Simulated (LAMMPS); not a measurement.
LAMMPS 22 Jul 2025, classical MD, Stillinger-Weber (GaN.sw): GaN, 110592 atoms.

```yaml
potential: Stillinger-Weber, GaN.sw
copies_of_the_repeat_unit: 24×24×24
shape (slab and sphere leave vacuum in the box): bulk
temperature: 800 K
neighbor_skin: 2 Å
neigh_modify: every 1 delay 0 check yes
thermo: 10
newton: on (default)
atom_modify sort (bins of 2 Å where set): 1000 (default)
comm_style: brick (default)
box: 76.5 × 132.6 × 124.4 Å
start: generated wurtzite lattice, warmed in an untimed run
compared_values: energy and forces of the first step, drift over the run
```

It runs on a single node (Arm Neoverse V2, 96 cores on 1 socket, no SMT, 1 L3 cache group).

Wall times, medians of two to five repeats, each run alone on the node (launch to exit). Processes are pinned to neighbouring cores unless said otherwise. The build: PyPI wheel: MPICH, OPENMP and OPT packages; another build can shift the numbers. Scratch files lie in a memory file system. A preparatory run goes ahead and isn't timed.

First run (48 ranks, task = MD, nve, steps = 600, timestep = 1 fs):

```
Loop time of 3.73964 on 48 procs for 600 steps with 110592 atoms

Performance: 13.862 ns/day, 1.731 hours/ns, 160.443 timesteps/s, 17.744 Matom-step/s
97.9% CPU use with 48 MPI tasks x 1 OpenMP threads

MPI task timing breakdown:
Section |  min time  |  avg time  |  max time  |%varavg| %total
---------------------------------------------------------------
Pair    | 3.4954     | 3.5746     | 3.6612     |   2.0 | 95.59
Neigh   | 0          | 0          | 0          |   0.0 |  0.00
Comm    | 0.05954    | 0.14558    | 0.22438    |   9.9 |  3.89
Output  | 0.0016914  | 0.0018866  | 0.0028107  |   0.4 |  0.05
Modify  | 0.0088444  | 0.0090514  | 0.0093149  |   0.1 |  0.24
Other   |            | 0.008519   |            |       |  0.23

Nlocal:           2304 ave        2345 max        2265 min
Histogram: 3 3 3 11 5 5 9 4 3 2
Nghost:        3582.77 ave        3618 max        3538 min
Histogram: 2 1 3 8 7 5 4 11 2 5
Neighs:              0 ave           0 max           0 min
Histogram: 48 0 0 0 0 0 0 0 0 0
FullNghs:       115195 ave      117436 max      113228 min
Histogram: 5 1 6 9 5 7 6 4 3 2

Total # of neighbors = 5529372
Ave neighs/atom = 49.997938
Neighbor list builds = 0
Dangerous builds = 0
```

Second run:

```
Loop time of 1.87855 on 48 procs for 300 steps with 110592 atoms

Performance: 27.596 ns/day, 0.870 hours/ns, 159.697 timesteps/s, 17.661 Matom-step/s
97.7% CPU use with 48 MPI tasks x 1 OpenMP threads

MPI task timing breakdown:
Section |  min time  |  avg time  |  max time  |%varavg| %total
---------------------------------------------------------------
Pair    | 1.7467     | 1.7882     | 1.8409     |   1.5 | 95.19
Neigh   | 0          | 0          | 0          |   0.0 |  0.00
Comm    | 0.028362   | 0.080726   | 0.12212    |   7.2 |  4.30
Output  | 0.00087886 | 0.0009617  | 0.0014715  |   0.0 |  0.05
Modify  | 0.0044295  | 0.0045633  | 0.004768   |   0.1 |  0.24
Other   |            | 0.004145   |            |       |  0.22

Nlocal:           2304 ave        2345 max        2265 min
Histogram: 3 3 3 11 5 5 9 4 3 2
Nghost:        3582.77 ave        3618 max        3538 min
Histogram: 2 1 3 8 7 5 4 11 2 5
Neighs:              0 ave           0 max           0 min
Histogram: 48 0 0 0 0 0 0 0 0 0
FullNghs:       115195 ave      117436 max      113228 min
Histogram: 5 1 6 9 5 7 6 4 3 2

Total # of neighbors = 5529372
Ave neighs/atom = 49.997938
Neighbor list builds = 0
Dangerous builds = 0
```

Q: Both blocks come from the same system on the same machine. Read off the two logs which change was made from the first run to the second.
A) steps = 1200, timestep = 0.5 fs
B) task = MD, npt
C) steps = 2400, timestep = 0.25 fs
D) steps = 300, timestep = 2 fs

A: D, steps = 300, timestep = 2 fs. The largest move is in pair forces (Pair): 3.6 s to 1.8 s. The steps go from 600 to 300. The other changes gave 15 s (steps = 2400, timestep = 0.25 fs), 7.7 s (steps = 1200, timestep = 0.5 fs), 3.9 s (task = MD, npt), against 2.1 s here and 4.0 s at first.
